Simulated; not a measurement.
```yaml
crystal:
  lattice:
    - [4.69647, 0.00000, 0.00000]
    - [0.00000, 6.62475, 0.00000]
    - [0.00000, 0.00000, 32.93101]
  atoms:
    - { symbol: In, position: [0.00000, 0.00682, 0.00726] }
    - { symbol: Sb, position: [0.50000, 0.24339, 0.99645] }
    - { symbol: In, position: [0.50000, 0.47021, 0.07011] }
    - { symbol: Sb, position: [0.00000, 0.72137, 0.07225] }
    - { symbol: In, position: [0.00000, 0.97677, 0.14309] }
    - { symbol: Sb, position: [0.50000, 0.22682, 0.14246] }
    - { symbol: In, position: [0.50000, 0.47462, 0.21401] }
    - { symbol: Sb, position: [0.00000, 0.72444, 0.21401] }
    - { symbol: In, position: [0.00000, 0.97677, 0.28493] }
    - { symbol: Sb, position: [0.50000, 0.22682, 0.28557] }
    - { symbol: In, position: [0.50000, 0.47021, 0.35791] }
    - { symbol: Sb, position: [0.00000, 0.72137, 0.35577] }
    - { symbol: In, position: [0.00000, 0.00682, 0.42076] }
    - { symbol: Sb, position: [0.50000, 0.24339, 0.43157] }
    - { symbol: Ag, position: [0.50000, 0.49662, 0.49615] }
    - { symbol: I, position: [0.00000, 0.76340, 0.50073] }
    - { symbol: Ag, position: [0.00000, 0.02565, 0.57111] }
    - { symbol: I, position: [0.50000, 0.27365, 0.57248] }
    - { symbol: Ag, position: [0.50000, 0.52457, 0.64333] }
    - { symbol: I, position: [0.00000, 0.77411, 0.64244] }
    - { symbol: Ag, position: [0.00000, 0.02201, 0.71401] }
    - { symbol: I, position: [0.50000, 0.27216, 0.71401] }
    - { symbol: Ag, position: [0.50000, 0.52457, 0.78469] }
    - { symbol: I, position: [0.00000, 0.77411, 0.78558] }
    - { symbol: Ag, position: [0.00000, 0.02565, 0.85691] }
    - { symbol: I, position: [0.50000, 0.27365, 0.85555] }
    - { symbol: Ag, position: [0.50000, 0.49662, 0.93187] }
    - { symbol: I, position: [0.00000, 0.76340, 0.92730] }
```

Level of theory: PBE (plane waves to 420 eV, PAW). Scalar-relativistic, without spin–orbit coupling; with elements this heavy it can move edges by tenths of an eV. Its k-point mesh 7×5×1, Fermi–Dirac width 0.01 eV.

### Question
This cell holds two materials in layers. Name them, and give its gap.

### Answer
A (110) superlattice of 7 layers of InSb and 7 of AgI (both in the zinc blende type), in-plane lattice that of InSb; the cell holds In7Sb7Ag7I7 (AgI held in this type, which need not be the stable form); the substrate's cell, relaxed on its own mesh, departs from cubic by 0.3 %.
```
Item                                                                                                                  Result
------------------------------------------------------------------  --------------------------------------------------------
PBE gap of the superlattice over the mesh and listed points off it  under 0.05 eV at these points; bands may still touch between them, as PBE gives bulk InSb almost no gap
```
